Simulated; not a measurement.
Starting structure for Cl on the unreconstructed (001) (indexed on the two-atom tetragonal cell) surface of TiAl (top plane Ti), one in a 1x1 cell, started at the site 'bridge Ti-Ti (span 2.8 Å)'.

```xyz
6
Lattice="2.8255 0.0000 0.0000 0.0000 2.8255 0.0000 0.0000 0.0000 27.5000" Properties=species:S:1:pos:R:3 pbc="T T T"
Ti     1.4127     1.4127     9.7751
Al     0.0000     0.0000    11.7128
Ti     1.4127     1.4127    13.7500
Al     0.0000     0.0000    15.7872
Ti     1.4127     1.4127    17.7249
Cl     0.0000     1.4127    20.0048
```

Method: PBE (plane waves to 420 eV, PAW).

Slab: 6 atoms, 7.9 Å thick at the start under the adsorbate (thin: gaps and levels are the slab's own); k 10x10x1, smearing 0.1 eV, dipole-corrected; 2 atoms held, the rest relaxed; held to the start's symmetry, so lower structures may exist; no spin, no spin-orbit, no U, no dispersion correction.

Question: Give the relaxed structure and the energy gained.

Answer: the energy falls by 0.65 eV. Largest moves (Å, atoms counted from 1):

```
atom    Δx    Δy     Δz
----  ----  ----  -----
Cl6   0.00  0.00  -0.42
Al4   0.00  0.00  -0.03
```

Path of the relaxation:

```tsv
step	E − E_final (eV)	largest force component (eV/Å)
1	0.651	2.118
2	0.070	1.071
3	0.046	1.088
4	0.000	0.044
5	0.000	0.046
6	0.000	0.010
```
